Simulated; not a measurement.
silicon: the defect Ga on the Si site + 1 H

These are PBE, PAW (plane waves to 420 eV) values and carry that method's errors. Cell and caveats: 216-site cell; 2×2×2 shifted k-points; start: the Si site; H antibonding at the neighbour; finite-size errors of tenths of an eV.

Neighbours after relaxation, in Å: of the Ga atom: Si 2.38, Si 2.38, Si 2.38, Si 3.31; of the H atom: Si 1.54, Si 2.47, Si 2.47, Si 2.47.

Formation energies E_f are those of the neutral cell. Chemical conditions: host crystal and elements as references (Δμ(Si) = 0.00 eV, Δμ(H) = 0.00 eV, Δμ(Ga) = 0.00 eV; H taken from its element, since no compound that bounds it was computed at this level; Ga taken from its element, since no compound that bounds it was computed at this level; only phases computed here count, gases as isolated molecules at 0 K). Reference phases: Ga: alpha gallium, H: H2 molecule in a box, Si: silicon.

The name describes the start; the neighbours show where the atoms ended.

| charge | moment (μB) | point group | largest move off a lattice site (Å) | E_f, host crystal and elements as references (eV) |
|---|---|---|---|---|
| 0 | not spin-polarised | C3v | 0.68 | 1.70 |

Point groups are those of the whole cell at tolerances of 0.03 and 0.1 Å ("near" where only the looser one holds); none is given for unsettled states.

Not the lowest form: the same atoms on another site or from another start ended lower, by 0.73 eV at charge 0.
